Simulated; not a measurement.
This concerns the energy change from cell B to cell A (net 1 Ca taken out, other atoms rearranged, in a slab cell with 16 atoms a plane). Reaction: cell B → cell A + Ca (fcc). Negative: the products are lower in energy.

Cell A: a slab of CaO (rock salt, Fm-3m) cut along (100), 64 atoms, square cell of 9.66 Å (93.3 Å²), symmetry P4mm within 0.02 Å, 7.4 Å thick under 16 Å of vacuum, in-plane vectors held at the crystal's; planes from bottom to top: Ca8O8 × 3 | Ca7PtO8, its two faces unlike (dipole correction applied); added, foreign or displaced atoms, within the planes: Pt bound to 4 O at 2.21 Å; spin state with PBE: run without spin, k-point mesh 3×3×1.
```
CELL_PARAMETERS angstrom
      9.66157     0.00000     0.00000
      0.00000     9.66157     0.00000
      0.00000     0.00000    23.24618
ATOMIC_POSITIONS crystal
  Ca 0.00000 0.99810 0.34393
  O  0.25093 0.99907 0.34642
  Ca 0.00000 0.25000 0.44143
  O  0.25281 0.25000 0.44543
  Ca 0.24935 0.00065 0.44772
  O  0.00000 0.99719 0.44543
  Ca 0.25190 0.25000 0.34393
  O  0.00000 0.25000 0.34110
  Ca 0.00000 0.01126 0.55109
  O  0.24848 0.00152 0.55412
  Pt 0.00000 0.25000 0.65768
  O  0.22820 0.25000 0.65441
  Ca 0.24345 0.00655 0.65601
  O  0.00000 0.02180 0.65441
  Ca 0.23874 0.25000 0.55109
  O  0.00000 0.25000 0.53532
  Ca 0.00000 0.50190 0.34393
  O  0.25093 0.50093 0.34642
  Ca 0.00000 0.75000 0.44818
  O  0.25019 0.75000 0.44861
  Ca 0.24935 0.49935 0.44772
  O  0.00000 0.50281 0.44543
  Ca 0.25059 0.75000 0.34629
  O  0.00000 0.75000 0.34593
  Ca 0.00000 0.48874 0.55109
  O  0.24848 0.49848 0.55412
  Ca 0.00000 0.75000 0.65379
  O  0.24391 0.75000 0.65529
  Ca 0.24345 0.49345 0.65601
  O  0.00000 0.47820 0.65441
  Ca 0.24837 0.75000 0.55319
  O  0.00000 0.75000 0.55535
  Ca 0.50000 0.99941 0.34629
  O  0.74907 0.99907 0.34642
  Ca 0.50000 0.25000 0.44818
  O  0.74719 0.25000 0.44543
  Ca 0.75065 0.00065 0.44772
  O  0.50000 0.99981 0.44861
  Ca 0.74810 0.25000 0.34393
  O  0.50000 0.25000 0.34593
  Ca 0.50000 0.00163 0.55319
  O  0.75152 0.00152 0.55412
  Ca 0.50000 0.25000 0.65379
  O  0.77180 0.25000 0.65441
  Ca 0.75655 0.00655 0.65601
  O  0.50000 0.00609 0.65529
  Ca 0.76126 0.25000 0.55109
  O  0.50000 0.25000 0.55535
  Ca 0.50000 0.50059 0.34629
  O  0.74907 0.50093 0.34642
  Ca 0.50000 0.75000 0.44922
  O  0.74981 0.75000 0.44861
  Ca 0.75065 0.49935 0.44772
  O  0.50000 0.50019 0.44861
  Ca 0.74941 0.75000 0.34629
  O  0.50000 0.75000 0.34777
  Ca 0.50000 0.49837 0.55319
  O  0.75152 0.49848 0.55412
  Ca 0.50000 0.75000 0.65557
  O  0.75609 0.75000 0.65529
  Ca 0.75655 0.49345 0.65601
  O  0.50000 0.49391 0.65529
  Ca 0.75163 0.75000 0.55319
  O  0.50000 0.75000 0.55535
```

Cell B: a slab of CaO (rock salt, Fm-3m) cut along (100), 65 atoms, square cell of 9.66 Å (93.3 Å²), symmetry P4mm within 0.02 Å, 9.1 Å thick under 16 Å of vacuum, in-plane vectors held at the crystal's; planes from bottom to top: Ca8O8 × 4 | Pt, its two faces unlike (dipole correction applied); added, foreign or displaced atoms, above the top plane: Pt bound to 1 O at 1.94 Å; spin state with PBE: run without spin, k-point mesh 3×3×1.
```xyz
65
Lattice="9.6616 0.0000 0.0000 0.0000 9.6616 0.0000 0.0000 0.0000 25.2046" Properties=species:S:1:pos:R:3 pbc="T T T"
Ca     0.0001     0.0001     8.0369
O      2.4154     0.0012     8.0590
Ca    -0.0039     2.4154    10.4145
O      2.4154     2.4154    10.4223
Ca     2.4154    -0.0039    10.4145
O      0.0019     0.0019    10.3952
Ca     2.4154     2.4154     8.0424
O      0.0012     2.4154     8.0590
Ca     0.0068     0.0068    12.8412
O      2.4154     0.0102    12.8618
Ca    -0.0836     2.4154    15.2709
O      2.4154     2.4154    15.1744
Ca     2.4154    -0.0836    15.2709
O     -0.0170    -0.0170    15.1695
Ca     2.4154     2.4154    12.8115
O      0.0102     2.4154    12.8618
Ca     0.0001     4.8307     8.0369
O      2.4154     4.8296     8.0590
Ca    -0.0003     7.2462    10.4131
O      2.4154     7.2462    10.4026
Ca     2.4154     4.8347    10.4145
O      0.0019     4.8289    10.3952
Ca     2.4154     7.2462     8.0351
O      0.0022     7.2462     8.0519
Ca     0.0068     4.8240    12.8412
O      2.4154     4.8206    12.8618
Ca    -0.0240     7.2462    15.1990
O      2.4154     7.2462    15.1900
Ca     2.4154     4.9144    15.2709
O     -0.0170     4.8477    15.1695
Ca     2.4154     7.2462    12.8269
O      0.0010     7.2462    12.8352
Ca     4.8307     0.0001     8.0369
O      7.2462     0.0022     8.0519
Ca     4.8347     2.4154    10.4145
O      7.2462     2.4154    10.4026
Ca     7.2462    -0.0003    10.4131
O      4.8289     0.0019    10.3952
Ca     7.2462     2.4154     8.0351
O      4.8296     2.4154     8.0590
Ca     4.8240     0.0068    12.8412
O      7.2462     0.0010    12.8352
Ca     4.9144     2.4154    15.2709
O      7.2462     2.4154    15.1900
Ca     7.2462    -0.0240    15.1990
O      4.8477    -0.0170    15.1695
Ca     7.2462     2.4154    12.8269
O      4.8206     2.4154    12.8618
Ca     4.8307     4.8307     8.0369
O      7.2462     4.8286     8.0519
Ca     4.8311     7.2462    10.4131
O      7.2462     7.2462    10.3940
Ca     7.2462     4.8311    10.4131
O      4.8289     4.8289    10.3952
Ca     7.2462     7.2462     8.0325
O      4.8286     7.2462     8.0519
Ca     4.8240     4.8240    12.8412
O      7.2462     4.8298    12.8352
Ca     4.8548     7.2462    15.1990
O      7.2462     7.2462    15.1739
Ca     7.2462     4.8548    15.1990
O      4.8477     4.8477    15.1695
Ca     7.2462     7.2462    12.8127
O      4.8298     7.2462    12.8352
Pt     2.4154     2.4154    17.1166
```

Reference: Ca (fcc, Fm-3m), 1 atom in the cell, k-point mesh 18×18×18 on the run's own vectors. Conventional cell: a = 5.5264 Å, b = 5.5264 Å, c = 5.5264 Å, α = 90.00°, β = 90.00°, γ = 90.00°.

All numbers come from an electronic-structure code, plane waves with PAW, the program's default PAW set, cutoff 420 eV, 500 eV for r2SCAN. The structures are at rest with PBE, within the held lattices; other levels are single points on them. HSE06 runs on coarser k-point meshes, mended by the PBE difference between the two meshes. Some cells are metallic or hold partly filled levels, where a hybrid on a coarse mesh is less sure. Neutral cells; Fermi-Dirac smearing of at most 0.10 eV in the solids, energies taken to zero width. The lattices are those relaxed with PBE, so at other levels the solids can be strained, which adds to the spread. Larger cells are relaxed from a start prepared with the learned potential CHGNet, on a coarser mesh till forces fall under 0.03 eV/Å, which some starts already meet. A dispersion term (D3(BJ), or D4 for r2SCAN) was computed beside these levels and is taken off wherever the name lacks it. The PAW files were made for PBE and serve at the other functionals too. Space groups of crystals are read within 0.01 Å. Static lattices, no vibrational contributions. The structures are the rest points that the relaxations reached, not proven lowest. The runs are scalar-relativistic, without spin-orbit coupling. No correction for cell size. Cell A has symmetry P4mm within 0.02 Å and got no random move, so less symmetric positions, which may lie lower, weren't tried. Cell B has symmetry P4mm within 0.02 Å and got no random move, so less symmetric positions, which may lie lower, weren't tried.

### Question
What value does PBE give?

### Answer
3.81 eV, for cell B → cell A + Ca (fcc).

### Question
How does the value move with the functional?

### Answer
```json
[
 {"Functional": "r2SCAN", "value (eV)": "4.26", "less PBE": "0.45"},
 {"Functional": "HSE06", "value (eV)": "4.13", "less PBE": "0.32"}
]
```

The levels shown span 0.45 eV, from PBE (3.81) to r2SCAN (4.26).
